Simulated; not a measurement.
Consider the energy of one form of Si over another. The value is E(A) − E(B), in meV per atom.

A: Si (Cmcm), 12 atoms in the cell; this is a structure built by hand that this text hasn't matched to a measured one, k-point mesh 10×10×4 on the run's own vectors.
```
CELL_PARAMETERS angstrom
     -3.85173     0.00000     0.00000
      1.92587    -5.37583     0.00000
      0.00000     0.00000    12.74929
ATOMIC_POSITIONS crystal
  Si 0.75720 0.51439 0.55469
  Si 0.24280 0.48561 0.05469
  Si 0.75720 0.51439 0.94531
  Si 0.24280 0.48561 0.44531
  Si 0.42869 0.85739 0.34277
  Si 0.57131 0.14261 0.84277
  Si 0.42869 0.85739 0.15723
  Si 0.57131 0.14261 0.65723
  Si 0.97145 0.94291 0.59051
  Si 0.02855 0.05709 0.09051
  Si 0.97145 0.94291 0.90949
  Si 0.02855 0.05709 0.40949
```

B: Si (Fd-3m), 34 atoms in the cell; this is a structure built by hand that this text hasn't matched to a measured one, k-point mesh 4×4×4 on the run's own vectors.
```
CELL_PARAMETERS angstrom
      0.00000     7.37176     7.37176
      7.37176     0.00000     7.37176
      7.37176     7.37176     0.00000
ATOMIC_POSITIONS crystal
  Si 0.75000 0.75000 0.75000
  Si 0.50000 0.50000 0.50000
  Si 0.84205 0.84205 0.84205
  Si 0.40795 0.40795 0.40795
  Si 0.47384 0.84205 0.84205
  Si 0.40795 0.40795 0.77616
  Si 0.84205 0.47384 0.84205
  Si 0.77616 0.40795 0.40795
  Si 0.84205 0.84205 0.47384
  Si 0.40795 0.77616 0.40795
  Si 0.99545 0.61953 0.38957
  Si 0.38957 0.99545 0.61953
  Si 0.61953 0.38957 0.99545
  Si 0.25455 0.86043 0.63047
  Si 0.86043 0.63047 0.25455
  Si 0.63047 0.25455 0.86043
  Si 0.61953 0.99545 0.99545
  Si 0.99545 0.38957 0.99545
  Si 0.38957 0.61953 0.99545
  Si 0.25455 0.63047 0.86043
  Si 0.25455 0.25455 0.63047
  Si 0.25455 0.86043 0.25455
  Si 0.99545 0.38957 0.61953
  Si 0.99545 0.61953 0.99545
  Si 0.99545 0.99545 0.38957
  Si 0.63047 0.25455 0.25455
  Si 0.25455 0.25455 0.86043
  Si 0.86043 0.25455 0.63047
  Si 0.38957 0.99545 0.99545
  Si 0.61953 0.99545 0.38957
  Si 0.99545 0.99545 0.61953
  Si 0.86043 0.25455 0.25455
  Si 0.63047 0.86043 0.25455
  Si 0.25455 0.63047 0.25455
```

Computed with an electronic-structure code (plane waves, PAW), its PAW set soft_1, cutoff 420 eV, 500 eV for r2SCAN. The structures are at rest with PBE; other levels are single points on them. HSE06 runs on coarser k-point meshes, mended by the PBE difference between the two meshes. Neutral cells; Fermi-Dirac smearing of at most 0.05 eV in the solids, energies taken to zero width. The lattices are those relaxed with PBE, so at other levels the solids can be strained, which adds to the spread. Larger cells are relaxed from a start prepared with the learned potential CHGNet, on a coarser mesh till forces fall under 0.03 eV/Å, which some starts already meet. A dispersion term (D3(BJ), or D4 for r2SCAN) was computed beside these levels and is taken off wherever the name lacks it. Space groups of crystals are read within 0.01 Å. Static lattices, no vibrational contributions. The structures are the rest points that the relaxations reached, not proven lowest.

Question: Give the value at the level HSE06.

Answer: 35 meV/atom for A less B, so Si (Fd-3m) (B) lies lower.

Question: How does the value move with the functional?

Answer: 
| Functional | value (meV/atom) | less HSE06 |
|---|---|---|
| r2SCAN | 29 | -6 |

The levels shown span 6 meV/atom, from r2SCAN (29) to HSE06 (35).

The program is an electronic-structure code.
